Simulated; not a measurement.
System: TeO2 (P4₁2₁2, No. 92). Method: r²SCAN (PAW).

Settings: plane-wave cutoff 560 eV, 8×8×6 k mesh (along the axes of the cell as run), Fermi–Dirac smearing 0.01 eV, scalar-relativistic PAW data made under PBE.

Cell (measured lattice):

```yaml
crystal:
  lattice:
    - [4.80820, 0.00000, 0.00000]
    - [0.00000, 4.80820, 0.00000]
    - [0.00000, 0.00000, 7.61200]
  atoms:
    - { symbol: Te, position: [0.52680, 0.47320, 0.75000] }
    - { symbol: Te, position: [0.97320, 0.97320, 0.50000] }
    - { symbol: Te, position: [0.47320, 0.52680, 0.25000] }
    - { symbol: Te, position: [0.02680, 0.02680, 0.00000] }
    - { symbol: O, position: [0.25760, 0.13860, 0.81380] }
    - { symbol: O, position: [0.36140, 0.75760, 0.06380] }
    - { symbol: O, position: [0.74240, 0.86140, 0.31380] }
    - { symbol: O, position: [0.63860, 0.24240, 0.56380] }
    - { symbol: O, position: [0.75760, 0.36140, 0.93620] }
    - { symbol: O, position: [0.86140, 0.74240, 0.68620] }
    - { symbol: O, position: [0.24240, 0.63860, 0.43620] }
    - { symbol: O, position: [0.13860, 0.25760, 0.18620] }
```

Task: Predict the band gap, smallest direct gap on the k points sampled and direct gap at Γ.

Result: 
- band gap = 3.49 eV
- smallest direct gap on the k points sampled = 3.57 eV
- direct gap at Γ = 3.97 eV

Note: cell and atoms aren't relaxed at this level (largest force component 0.22 eV/Å, pressure 2.3 GPa).

Spin–orbit coupling is not included.

Computed values are for the static lattice.

It cost about 7 core-minutes (a rough figure) of CPU time.
